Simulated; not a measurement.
Method: PBE (plane waves to 420 eV, PAW).

Host crystal: rock-salt TiN, a metal or without a clear band gap (PBE).

Plane-averaged electrostatic potential energy along the normal, in eV from the Fermi level, for Hf on the 1x1 (111) surface of rock-salt TiN (cut with top plane Ti), one in a 2x1 cell, started at the site 'bridge Ti-Ti (span 3.0 Å)':

| z (Å) | V (eV) |
|---|---|
| 5.30 | 4.55 |
| 5.59 | 4.55 |
| 5.89 | 4.55 |
| 6.18 | 4.53 |
| 6.48 | 4.51 |
| 6.77 | 4.47 |
| 7.07 | 4.38 |
| 7.36 | 4.22 |
| 7.66 | 3.91 |
| 7.95 | 3.34 |
| 8.24 | 2.33 |
| 8.54 | 0.56 |
| 8.83 | -2.88 |
| 9.13 | -7.94 |
| 9.42 | -11.52 |
| 9.72 | -12.46 |
| 10.01 | -11.07 |
| 10.31 | -10.15 |
| 10.60 | -10.50 |
| 10.89 | -10.19 |
| 11.19 | -8.74 |
| 11.48 | -9.73 |
| 11.78 | -12.38 |
| 12.07 | -12.94 |
| 12.37 | -10.90 |
| 12.66 | -8.05 |
| 12.96 | -8.34 |
| 13.25 | -9.65 |
| 13.54 | -8.42 |
| 13.84 | -8.16 |
| 14.13 | -11.00 |
| 14.43 | -13.04 |
| 14.72 | -12.46 |
| 15.02 | -9.88 |
| 15.31 | -8.97 |
| 15.61 | -10.12 |
| 15.90 | -9.94 |
| 16.19 | -9.25 |
| 16.49 | -10.55 |
| 16.78 | -12.26 |
| 17.08 | -11.57 |
| 17.37 | -8.17 |
| 17.67 | -3.34 |
| 17.96 | -0.55 |
| 18.26 | -1.04 |
| 18.55 | -3.64 |
| 18.84 | -5.75 |
| 19.14 | -6.44 |
| 19.43 | -5.84 |
| 19.73 | -3.55 |
| 20.02 | -0.68 |
| 20.32 | 1.08 |
| 20.61 | 2.04 |
| 20.91 | 2.57 |
| 21.20 | 2.87 |
| 21.49 | 3.02 |
| 21.79 | 3.11 |
| 22.08 | 3.16 |
| 22.38 | 3.18 |
| 22.67 | 3.20 |
| 22.97 | 3.20 |
| 23.26 | 3.21 |
| 23.56 | 3.21 |

Slab: 15 atoms, 7.2 Å thick at the start under the adsorbate (thin: gaps and levels are the slab's own); k 5x10x1, smearing 0.1 eV, dipole-corrected; 6 atoms held, the rest relaxed; held to the start's symmetry, so lower structures may exist; spin-polarised, no spin-orbit, no U, no dispersion correction. At the end the Hf is still near the bridge site, 2.74 Å from its two nearest Ti, with the next Ti at 3.26 Å. In PBE it is, or lies within 0.03 eV of, the lowest of the starts that converged.

Task: The surface cell has an area of 15.62 Å². What dipole along the normal does the step between the two vacuum levels imply?

Result: the top vacuum level lies 1.34 eV below the bottom one; p = −ε₀ A ΔV (ε₀ = 0.005526 e/(V·Å)) gives 0.12 e·Å a cell.
